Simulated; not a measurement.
TiC, response to strain

Consider TiC in the rock salt structure (space group Fm-3m, No. 225; relaxed with 0.1 eV smearing).

```
CELL_PARAMETERS angstrom
      0.00000     2.16654     2.16654
      2.16654     0.00000     2.16654
      2.16654     2.16654     0.00000
ATOMIC_POSITIONS crystal
  Ti 0.00000 0.00000 0.00000
  C  0.50000 0.50000 0.50000
```

Cartesian axes are those of the cell as printed.

Strains are applied to the cell and any free atomic positions relax.

All numbers come from DFT with PBE, PAW potentials and a 420 eV plane-wave cutoff, without spin-orbit coupling.

Candidates:
(a) uniaxial strain ε_zz = −3.00 %
(b) uniaxial strain ε_zz = +2.50 %
(c) uniaxial strain ε_zz = +2.00 %
(d) uniaxial strain ε_zz = −1.50 %
(e) uniaxial strain ε_zz = −0.50 %

Notes on the quantities. energy relative to the base: free energy F.

### Question
Order them by energy relative to the base, lowest first.

### Answer
(e) uniaxial strain ε_zz = −0.50 % (+0.4 meV/atom), (d) uniaxial strain ε_zz = −1.50 % (+3.9 meV/atom), (c) uniaxial strain ε_zz = +2.00 % (+6.0 meV/atom), (b) uniaxial strain ε_zz = +2.50 % (+9.2 meV/atom), (a) uniaxial strain ε_zz = −3.00 % (+16 meV/atom)

Stability against distortions was not tested. The final runs are not spin-polarised.
